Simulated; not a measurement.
A 65-atom cell of Li interstitial in rock-salt LiF, charge +1, off equilibrium (a step of a relaxation). Level of theory: PBE, PAW (plane waves to 420 eV). 2×2×2 shifted k-points, no spin polarisation. The relaxation began from host sites, with small random moves. Other starts of this defect can end lower.

```
65
Lattice="8.136 0.000 0.000 0.000 8.136 0.000 0.000 0.000 8.136" Properties=species:S:1:pos:R:3 pbc="T T T"
Li    -0.010     0.022    -0.020
Li    -0.017     2.038     1.985
Li     2.060    -0.085     1.970
Li     2.033     2.020    -0.001
F      0.021     0.050     2.071
F     -0.003     2.035    -0.014
F      1.995     0.009     0.030
F      2.045     2.019     2.048
Li    -0.026    -0.098     4.071
Li    -0.057     2.038     6.127
Li     2.035     0.004     6.083
Li     2.073     2.128     4.106
F      0.008     0.013     6.108
F      0.001     2.054     4.059
F      1.983     0.035     4.024
F      2.054     2.049     6.098
Li     0.004     4.072    -0.014
Li    -0.024     6.099     1.998
Li     2.019     4.127     2.029
Li     2.034     6.109    -0.001
F      0.043     4.059     2.047
F     -0.004     6.103     0.005
F      2.027     4.070     0.000
F      2.028     6.117     2.010
Li     0.004     4.035     4.073
Li    -0.004     6.101     6.101
Li     2.041     4.059     6.104
Li     2.070     6.084     4.103
F     -0.005     4.069     6.097
F      0.001     6.128     4.085
F      2.037     4.053     4.085
F      2.035     6.108     6.096
Li     4.084    -0.004     0.014
Li     4.089     2.073     2.026
Li     6.059     0.029     2.060
Li     6.099     2.039    -0.013
F      4.072     0.007     2.011
F      4.068     2.039     0.015
F      6.123     0.001    -0.002
F      6.094     2.002     2.059
Li     4.099     0.005     4.037
Li     4.064     2.049     6.127
Li     6.087    -0.001     6.104
Li     6.058     2.037     4.051
F      4.050     0.002     6.110
F      4.064     2.034     4.034
F      6.077    -0.010     4.064
F      6.108     2.034     6.091
Li     4.075     4.072    -0.004
Li     4.085     6.092     2.022
Li     6.088     4.089     2.030
Li     6.100     6.110    -0.002
F      4.056     4.063     2.034
F      4.067     6.108    -0.005
F      6.103     4.064     0.011
F      6.119     6.117     2.038
Li     4.072     4.069     4.070
Li     4.064     6.106     6.110
Li     6.099     4.070     6.103
Li     6.091     6.110     4.077
F      4.074     4.074     6.097
F      4.037     6.114     4.059
F      6.095     4.068     4.064
F      6.101     6.107     6.096
Li     0.998     1.068     3.039
```

Problem. Which atoms (counted from 1) feel the largest forces, and how much energy is released by the end of this relaxation?

Solution. 
| atom | Fx | Fy | Fz | size (eV/Å) |
|---|---|---|---|---|
| Li2 | -1.54 | 1.58 | -1.52 | 2.68 |
| Li9 | -1.19 | -1.14 | 1.31 | 2.11 |
| Li12 | 1.29 | 1.07 | 1.25 | 2.09 |
| Li3 | 1.19 | -1.05 | -1.03 | 1.89 |
| Li65 | 0.40 | -0.17 | 0.37 | 0.57 |
| F14 | 0.29 | -0.37 | -0.31 | 0.56 |
Relaxation lowers the energy by 1.43 eV.
